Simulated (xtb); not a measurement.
xtb 6.7.1, GFN2-xTB: W(Cp)2(H)2 ([WH2+2].c1cc[cH-]c1.c1cc[cH-]c1), 23 atoms. The geometry is a generated start, not checked to be a minimum at this level.

- method = GFN2-xTB
- --acc = 1 (default)
- --etemp (K) = 300 (default)
- detailed input (--input) = none: ANC optimiser, Lindh (1995) Hessian, microcycle=20, maxdispl=1.0, hlow=0.01 (default)
- basis functions = 62
- valence electrons = 58

```xyz
23

W     -0.0732    -0.3290    -0.4949
C      1.9126    -1.0618     0.3591
C      1.0618    -2.2051     0.1242
C     -0.0105    -2.1504     1.0909
C      0.1416    -0.9854     1.8378
C      1.3053    -0.3050     1.3834
H      2.9132    -0.9324    -0.0306
H      1.3593    -3.1057    -0.4058
H     -0.7421    -2.9309     1.2541
H     -0.4709    -0.6877     2.6785
H      1.7473     0.5579     1.8676
C     -1.8393     1.0429    -0.1544
C     -1.5460     1.1684    -1.5527
C     -0.2890     1.8332    -1.6866
C      0.2291     2.0588    -0.4097
C     -0.7177     1.5726     0.5441
H     -2.8099     0.8157     0.2642
H     -2.2557     1.0243    -2.3605
H      0.1494     2.1496    -2.6238
H      1.1293     2.6114    -0.1799
H     -0.6973     1.8043     1.6033
H     -1.1292    -1.3790    -1.1605
H      0.6318    -0.5668    -1.9477
```

Charge 0 and multiplicity 1 are set for this test and not shown to be the ground state.

The structure is relaxed from this start with --opt LEVEL for the levels crude, sloppy, loose, lax, normal, tight, vtight, extreme, once each. Up to the end of the extreme run atoms move by at most 0.23 Å along an axis.

Task: Choose the cheapest level whose final energy lies within 1 meV of that of extreme.

Result: normal: 12 cycles against 15, ending 0.013 meV above.

```
level    cycles  energy above the extreme run (meV)  gradient norm (eV/Å)
-------  ------  ----------------------------------  --------------------
crude         1                                  10                  0.11
sloppy        1                                  10                  0.11
loose         1                                  10                  0.11
lax           1                                  10                  0.11
normal       12                               0.013                 0.013
tight        13                          under 0.01                0.0072
vtight       14                          under 0.01                0.0038
extreme      15                                   —                0.0023
```
